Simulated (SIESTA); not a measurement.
Worked example: self-consistent single point of a (001) slab of Mg3Sb2 (cut from a parent of space group no. 164; 5 atoms in the cell) in SIESTA.

Level of theory: GGA PBEsol, numerical atomic orbitals TZP, PseudoDojo PBEsol standard norm-conserving potentials (rewritten from UPF to PSML) (SIESTA 5.4.2).

The change in words: vacuum of 18 angstrom (first run: 10 Å); Slab.DipoleCorrection: vacuum → default. Reference geometry:
```
Mg3Sb2
1.0
    4.68638     0.00000     0.00000
   -2.34319     4.05852     0.00000
    0.00000     0.00000    15.31220
Mg Sb
3 2
Direct
  0.00000   0.00000   0.50000
  0.33333   0.66667   0.67346
  0.66667   0.33333   0.32654
  0.33333   0.66667   0.39207
  0.66667   0.33333   0.60793
```

Reference input (self-consistent single point, DFT, GGA PBEsol, numerical atomic orbitals TZP, PseudoDojo PBEsol standard norm-conserving potentials (rewritten from UPF to PSML)): XC.functional = GGA; XC.authors = PBEsol; potentials = PseudoDojo PBEsol standard; PAO.BasisSize = TZP; PAO.EnergyShift = 0.01 Ry; MeshCutoff = 300 Ry; kgrid.MonkhorstPack = 7 7 1; OccupationFunction = FD; ElectronicTemperature = 100 meV; Slab.DipoleCorrection = vacuum; MaxSCFIterations = 150; SCF.Mixer.Method = Broyden. This run's input differs from it in these lines:

```diff
@@ -14,3 +14,3 @@
     -4.427983579    7.669491271    0.000000000
-     0.000000000    0.000000000   28.935864365
+     0.000000000    0.000000000   44.053673363
 %endblock LatticeVectors
@@ -18,7 +18,7 @@
 %block AtomicCoordinatesAndAtomicSpecies
-     0.000000000    0.000000000   14.467932183  1
-    -0.000004428    5.112996737   19.487234023  1
-     4.427988006    2.556494534    9.448630342  1
-    -0.000004428    5.112996737   11.344768598  2
-     4.427988006    2.556494534   17.591095767  2
+     0.000000000    0.000000000   22.026836681  1
+    -0.000004428    5.112996737   27.046136009  1
+     4.427988006    2.556494534   17.007537353  1
+    -0.000004428    5.112996737   18.903651508  2
+     4.427988006    2.556494534   25.150021854  2
 %endblock AtomicCoordinatesAndAtomicSpecies
@@ -37,3 +37,2 @@
 ElectronicTemperature        100.0 meV
-Slab.DipoleCorrection        vacuum
```

The program printed (abridged):

```
        iscf     Eharris(eV)        E_KS(eV)     FreeEng(eV)     dDmax    Ef(eV) dHmax(eV)
   scf:    1    -9773.342607    -9774.542091    -9774.546506  1.749776 -3.480223  3.930147
   scf:    2    -9775.781695    -9775.470765    -9775.486551  0.068122 -2.929017  4.515535
   scf:    3    -9775.702585    -9775.596911    -9775.622319  0.020615 -2.975668  2.754856
   scf:    4    -9775.686584    -9775.660261    -9775.708863  0.044459 -2.989526  0.695884
   scf:    5    -9775.671858    -9775.670418    -9775.715868  0.019288 -3.111405  0.212057
   [... 3 lines left out ...]
   scf:    9    -9775.670122    -9775.670083    -9775.717951  0.000169 -3.091558  0.002483
   scf:   10    -9775.670129    -9775.670106    -9775.717952  0.000065 -3.092060  0.000562
   scf:   11    -9775.670105    -9775.670106    -9775.717952  0.000013 -3.092150  0.000381
   scf:   12    -9775.670105    -9775.670105    -9775.717952  0.000009 -3.092217  0.000242
SCF Convergence by DM+H criterion
max |DM_out - DM_in|         :     0.0000093568
max |H_out - H_in|      (eV) :     0.0002422656
SCF cycle converged after 12 iterations

Using DM_out to compute the final energy and forces

siesta: E_KS(eV) =            -9775.6701

siesta: E_KS - E_eggbox =     -9775.6701

siesta: Atomic forces (eV/Ang):
     1   -0.000000    0.000000    0.000000
     2   -0.000006    0.000003   -0.496240
     3    0.000006   -0.000003    0.496240
     4   -0.000006    0.000003   -0.155745
     5    0.000006   -0.000002    0.155745
   Tot    0.000000    0.000000    0.000000
   Max    0.496240
   Res    0.189916    sqrt( Sum f_i^2 / 3N )
   Max    0.496240    constrained

Stress tensor Voigt[x,y,z,yz,xz,xy] (kbar):       14.29       14.42        7.40       -0.00        0.00        0.11
   [... lines left out ...]
siesta: FreeEng =     -9775.717952
   [... lines left out ...]

siesta: Cell volume =        443.392233 Ang**3

siesta: Pressure (static):
siesta:                Solid            Molecule  Units
siesta:          -0.00008180         -0.00006443  Ry/Bohr**3
siesta:          -0.00751079         -0.00591605  eV/Ang**3
siesta:         -12.03360756         -9.47855664  kBar

siesta: Electric dipole (a.u.)  =   -0.000000   -0.000000   -0.000000
siesta: Electric dipole (Debye) =   -0.000000   -0.000000   -0.000000
```

The run converged in 12 iterations. Against the reference run the free energy is nearly the same (within 1 meV/atom), the largest force goes from 0.446 to 0.496 eV/Å and the gap on the mesh hardly changes (0.185 to 0.184 eV). The slab is symmetric and has no dipole, so the correction has nothing to correct. The change in force is most likely an egg-box error: with the longer cell the real-space mesh goes from 160 to 250 points along the normal, and the outer Mg atoms sit differently between its points. A higher MeshCutoff would test this.

The starting cell comes from a database of computed structures (which also holds hypothetical and non-ambient phases and stackings), without a prior relaxation at this level. The slab is cut from that crystal, and its faces are unrelaxed. Its lattice was rescaled in the plane by a random factor within 2.5 % of one. Spin-orbit coupling is off. Values carry the incompleteness of an atom-centred basis.
